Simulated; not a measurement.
The parent structure is an 8-atom supercell of ZnSiP2 in the chalcopyrite structure (space group I-42d, No. 122) at its relaxed geometry.

```xyz
8
Lattice="-2.7093 2.7093 5.2695 2.7093 -2.7093 5.2695 5.4185 0.0000 0.0000" Properties=species:S:1:pos:R:3 pbc="T T T"
Zn     2.7093     0.0000     7.9043
Zn     0.0000     0.0000     0.0000
Si     2.7093     0.0000     2.6348
Si     0.0000     0.0000     5.2695
P      4.0639    -1.2611     3.9521
P      1.3546     1.2611     3.9521
P      6.6796    -1.3546     6.5869
P     -1.2611     1.3546     6.5869
```

Level of theory: plane-wave PAW DFT at the PBE level (unnamed code 420 eV), no spin-orbit coupling, earlier PAW set.

Base values:

| Item | Result |
|---|---|
| Mean distance from the defect site to its nearest host atoms | 4.29 bohr |
| Pressure | 0.0 GPa |

Perturbation: one Si atom is removed, atoms relaxed at fixed cell, starting from a slightly rattled geometry.

Q: Estimate the effect on the largest displacement of a host atom from its site in the perfect cell.

A: The largest displacement of a host atom from its site in the perfect cell comes out as 2.71 Å, measured relative to the rest of the lattice. This is a reconstruction, not a small relaxation around the vacancy: with half of the Si gone from this cell, one Zn atom leaves its site for an interstitial position and P–P bonds form (space group C2). The values below belong to this reconstructed structure.

Q: Estimate the effect on the mean distance from the defect site to its nearest host atoms.

A: The mean distance from the defect site to its nearest host atoms decreases by 0.38 bohr to 3.91 bohr.

Q: Predict the new pressure.

A: The pressure goes from zero to -3.0 GPa.

Other magnetic orders of the defect cell were not ruled out. The cell is small, so the values are those of an ordered compound at a high defect concentration; dilute-limit values will differ. A case with no gap was solved on a k-mesh chosen for an insulator, which is coarse for it. Seeded moments were not kept for Si vacancy. The defect cell is spin-polarised and ends with 0.0 μB.
